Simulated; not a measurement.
YN under load (space group Fm-3m), r2SCAN, rigid bands. Condition of this run: hydrostatic pressure of 3 GPa (compression positive) (the target of the relaxation). Band gap 0.51 eV, N_c = 1.22e19 cm⁻³ and N_v = 3.66e19 cm⁻³ at 300 K, conductivity masses of 0.209 mₑ (electrons) and 0.501 mₑ (holes). Take k_BT = 0.02585 eV.

Task: Find the intrinsic carrier density and the intrinsic Fermi level.

Result: n_i = √(N_c N_v) exp(−E_g/2k_BT) = 2.11e19 × exp(−9.86) = 1.1e15 cm⁻³. The level lies (k_BT/2) ln(N_v/N_c) = 14 meV from mid-gap (positive towards the conduction band). Each 0.1 eV added to the gap lowers n_i by a factor of 6.9.

Task: What thermal injection velocity √(2k_BT/πm) limits a ballistic channel?

Result: 1.18e7 cm/s for electrons and 7.60e6 cm/s for holes, a ratio of √(m_h/m_e) = 1.55, for dilute carriers.

Task: What built-in voltage has an abrupt junction with N_A = 1e17 and N_D = 1e18 cm⁻³, all dopants ionised?

Result: V_bi = E_g/e − (k_BT/e) ln(N_c N_v/(N_A N_D)) = 0.51 − 0.02585 × 8.40 = 0.29 V, for the computed gap.

Rigid bands with the computed gap; masses take one relaxation time for all states. Spin-orbit coupling is left out; where it splits the top of the valence band, N_v and the p-type Seebeck coefficient come out somewhat high without it. Geometry: cell and atoms relaxed with PBEsol.
